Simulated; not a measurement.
A 32-atom cell of Zn(S,Se) started in the zinc blende structure, site fractions S 0.500, Se 0.500, short-range order 0.00 among the nearest mixed sites (0 is random, a negative value favours unlike neighbours), space group P1 at the end. The mixed sublattice has 16 sites.

The mixing enthalpy is taken against the end members in the zinc blende type, relaxed in the same cell and mesh.

Calculation: PBE (plane waves to 420 eV, PAW). No spin–orbit coupling; PBE gaps are too small against experiment. Its k-point mesh 3×3×3, Fermi–Dirac width 0.01 eV.

| cell | energy at zero smearing (eV) | PBE gap (eV) |
|---|---|---|
| ZnS | -67563.749 | 2.009 |
| ZnSe | -140632.587 | 1.151 |
| Zn2SSe | -104097.931 | 1.466 |

Q: Work out the mixing enthalpy per mixed site and the interaction parameter Ω of a regular solution, and the gap bowing b.

A: With x = 8/16 of the second end member, ΔH = [-104097.931 − 8/16 × (-67563.749) − 8/16 × (-140632.587)] / 16 = 14.8 meV against the separate end members. Ω = ΔH / x(1 − x) = 59 meV. b = [8/16 × 2.009 + 8/16 × 1.151 − 1.466] / x(1 − x) = 0.46 eV, from this one cell.
